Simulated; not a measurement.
Si on the 1x1 (101) surface of anatase TiO2 (cut with top plane O), one in a 2x1 cell, started at the site 'bridge O-O-O (span 3.8 Å)'

Host crystal: anatase TiO2, with a band gap (PBE, scalar-relativistic without spin-orbit coupling).

Computed with PBE (plane waves to 420 eV, PAW).

Set-up: 37 atoms, 9.4 Å thick at the start under the adsorbate (thin: gaps and levels are the slab's own); mesh 3x4x1; 0.01 eV smearing; dipole correction on; 14 atoms held, the rest relaxed; no symmetry held; spin-polarised, ending with about 1.0 μB a cell, a value that depends on the mesh; orders that need a larger cell were not tried, no spin-orbit, no U, no dispersion correction. The slab shows no gap over 0.04 eV on its mesh. At the end it is bonded to 3 O, with the nearest Ti at 3.0 Å. In PBE it is, or lies within 0.03 eV of, the lowest of the starts that converged.

```json
{
 "adsorption_energy_against_an_atom_in_bulk_silicon": "0.97 eV",
 "work_function_of_the_top_face": "4.42 eV",
 "change_of_the_step_from_the_bottom_to_the_top_vacuum_level_against_the_clean_slab": "-0.34 eV",
 "energy_released_by_relaxation": "2.52 eV",
 "height of the binding atom over the mean of the host atoms within 0.3 Å of the top one": "0.510 Å",
 "nearest_host_atoms_of_the_binding_atom": "O at 1.76 Å, O at 1.77 Å, O at 1.90 Å",
 "largest_move_of_a_host_atom": "0.45 Å",
 "note": "in the relaxation the adsorbate left its starting site by 0.7 Å",
 "cost": "roughly 80 core-minutes"
}
```

A negative adsorption energy means that the adsorbate is more stable on the surface than in its reference.
